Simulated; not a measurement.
Starting structure for N on the 1x1 (0001) surface of hexagonal WC (cut with top plane W), one in a 2x2 cell, started at the site 'bridge W-W (span 2.9 Å)'.

Host crystal: hexagonal WC, a metal or without a clear band gap (PBE).

```
CELL_PARAMETERS angstrom
      5.84411     0.00000     0.00000
     -2.92206     5.06115     0.00000
      0.00000     0.00000    28.00000
ATOMIC_POSITIONS crystal
  W  0.00000 0.00000 0.34912
  W  0.00000 0.50000 0.34912
  W  0.50000 0.00000 0.34912
  W  0.50000 0.50000 0.34912
  C  0.33333 0.16667 0.39763
  C  0.33333 0.66667 0.39763
  C  0.83333 0.16667 0.39763
  C  0.83333 0.66667 0.39763
  W  0.00000 0.00000 0.44911
  W  0.00000 0.50000 0.44911
  W  0.50000 0.00000 0.44911
  W  0.50000 0.50000 0.44911
  C  0.33333 0.16667 0.50000
  C  0.33333 0.66667 0.50000
  C  0.83333 0.16667 0.50000
  C  0.83333 0.66667 0.50000
  W  0.00000 0.00000 0.55089
  W  0.00000 0.50000 0.55089
  W  0.50000 0.00000 0.55089
  W  0.50000 0.50000 0.55089
  C  0.33333 0.16667 0.60237
  C  0.33333 0.66667 0.60237
  C  0.83333 0.16667 0.60237
  C  0.83333 0.66667 0.60237
  W  0.00000 0.00000 0.65088
  W  0.00000 0.50000 0.65088
  W  0.50000 0.00000 0.65088
  W  0.50000 0.50000 0.65088
  N  0.50000 0.25000 0.71874
```

All values below come from PBE (plane waves to 420 eV, PAW).

Model: 29-atom slab, 8.4 Å thick at the start under the adsorbate (thin: gaps and levels are the slab's own), 6x6x1 mesh, Fermi-Dirac 0.1 eV, dipole correction, 12 atoms held, the rest relaxed; start symmetry kept, larger cells not searched; no spin, no spin-orbit, no U, no dispersion correction. Held atoms (counted from 1): 1, 2, 3, 4, 5, 6, 7, 8, 9, 10, 11, 12.

**Question.** Which atoms move most when this structure relaxes, how far, and what energy is gained?

**Answer.** the energy falls by 3.37 eV. At the end it is bonded to 3 W. In PBE it is, or lies within 0.03 eV of, the lowest of the starts that converged. Moves over a fifth of the largest (Å, atoms counted from 1):

```csv
atom,Δx,Δy,Δz
N29,-0.73,-0.42,-0.73
```

Path of the relaxation:

```
step  E − E_final (eV)  largest force component (eV/Å)
----  ----------------  ------------------------------
1                3.374                           5.978
2                1.872                           5.104
4                0.673                           0.449
5                0.514                           0.769
6                0.306                           0.956
7                0.133                           0.861
9                0.000                           0.047
10               0.000                           0.021
```
